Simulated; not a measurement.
Consider SrTe in the rock salt structure (space group Fm-3m, No. 225; a = 6.7190 Å). Axes: x, y, z lie along the cube axes.

Structures relaxed with PBE, without spin-orbit coupling.

Base:

Simulated powder pattern, Cu Kα, λ = 1.54184 Å (kinematic, ideal powder, no thermal factors, no anomalous dispersion; the 8 strongest lines at most, above 2 %, up to 2θ = 90°):

```
2θ (°)  I/Imax (%)    hkl
------  ----------  -----
26.53          100  (200)
37.87           78  (220)
46.84           28  (222)
54.64           13  (400)
61.74           36  (420)
68.40           27  (422)
80.94          8.4  (440)
87.01           18  (442)
```

After one change:

Simulated powder pattern, Cu Kα, λ = 1.54184 Å (kinematic, ideal powder, no thermal factors, no anomalous dispersion; the 8 strongest lines at most, above 2 %, up to 2θ = 90°):

```json
[
 {"2θ (°)": "26.54", "I/Imax (%)": "100"},
 {"2θ (°)": "37.21", "I/Imax (%)": "14"},
 {"2θ (°)": "37.88", "I/Imax (%)": "52"},
 {"2θ (°)": "38.56", "I/Imax (%)": "12"},
 {"2θ (°)": "46.28", "I/Imax (%)": "15"},
 {"2θ (°)": "47.42", "I/Imax (%)": "14"},
 {"2θ (°)": "61.75", "I/Imax (%)": "12"},
 {"2θ (°)": "61.77", "I/Imax (%)": "12"}
]
```

**Question.** Which change produced these results?
(A) tensor shear ε_xy = +0.86 %
(B) tensor shear ε_xy = +2.00 %
(C) tensor shear ε_xy = +1.71 %
(D) tensor shear ε_xy = +0.57 %

**Answer.** C, tensor shear ε_xy = +1.71 %. Its volume per atom is 37.91 Å³ against 37.92 Å³, and its space group is Immm (No. 71).

The cells carry an imposed strain or load. Stability against distortions was not tested.
